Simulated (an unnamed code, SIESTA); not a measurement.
**Code comparison for SnO (P4/nmm, 4 atoms in the cell)**

Self-consistent single point.

```xyz
4
Lattice="3.7913 0.0000 0.0000 0.0000 3.7913 0.0000 0.0000 0.0000 4.8289" Properties=species:S:1:pos:R:3 pbc="T T T"
Sn     1.8956     0.0000     3.6796
Sn     0.0000     1.8956     1.1493
O      1.8956     1.8956     0.0000
O      0.0000     0.0000     0.0000
```

Shared settings, as the unnamed code writes them: kpoints.mp_grid.grid = 7 7 6; magnetization.spin_orbit = true; scf.occupations.method = fermi_dirac; scf.occupations.width = 0.02 eV. Potentials and cutoffs stand in the table.

```
code                                                                                                                                                         model  pressure (GPa)  largest force (eV/Å)       cutoff
------  ----------------------------------------------------------------------------------------------------------------------------------------------------------  --------------  --------------------  -----------
SIESTA  GGA PBE with spin-orbit coupling, numerical atomic orbitals DZP, PseudoDojo PBE fully relativistic norm-conserving potentials (rewritten from UPF to PSML)               –                 0.921  grid 300 Ry
unnamed                                                                                                            PBE with spin-orbit coupling, default PAW files            4.63                 0.485      default
```

A dash marks a value that a program does not give, or that is left out as unsure. The unnamed code's pressure is given without the Pulay correction for its finite plane-wave basis; with it, the pressure is 5.10 GPa.

The spread over the programs that give each value: largest force within 0.436 eV/Å.

SIESTA uses small atom-centred bases, whose incompleteness enters pressures, forces and empty levels differently from a plane-wave cutoff.

The starting cell has typed, rounded lattice constants, without a prior relaxation at this level. Its lattice was rescaled by a random factor within 2.5 % of one.

Keys are those of the unnamed code.
